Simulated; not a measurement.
**What Li interstitial (started 2.12 Å from the nearest host atom) does to ZnS**

Start from a 24-atom supercell of ZnS in the wurtzite structure (space group P6_3mc, No. 186; a = 3.782 Å, c = 6.208 Å) at its relaxed geometry.

It is then changed as follows: one Li atom is added in an open site, starting 2.12 Å from the nearest host atom, atoms relaxed at fixed cell.

Method: PBEsol (plane waves to 420 eV, PAW, no spin-orbit coupling). k-mesh 3×4×4 (Γ-centred); smearing 0.01 eV (Fermi–Dirac).

The pressure goes from zero to 2.1 GPa and the gap of the supercell changes from 2.15 eV to zero, because the electron that Li gives up goes into the conduction band, not because the host's own gap closes. The largest displacement of a host atom from its site in the perfect cell is 0.17 Å and the final site of the added atom is 6 S at 2.45–2.89 Å (octahedral).

In so small a cell the defect repeats every few ångströms: this is an ordered compound, not a dilute defect. A case with no gap was solved on a k-mesh chosen for an insulator, which is coarse for it. Starting moments died away, wholly or in part, for Li interstitial (started 2.12 Å from the nearest host atom); another magnetic solution may exist. The defect cell is spin-polarised and ends with 0.0 μB.

The program is an electronic-structure code.
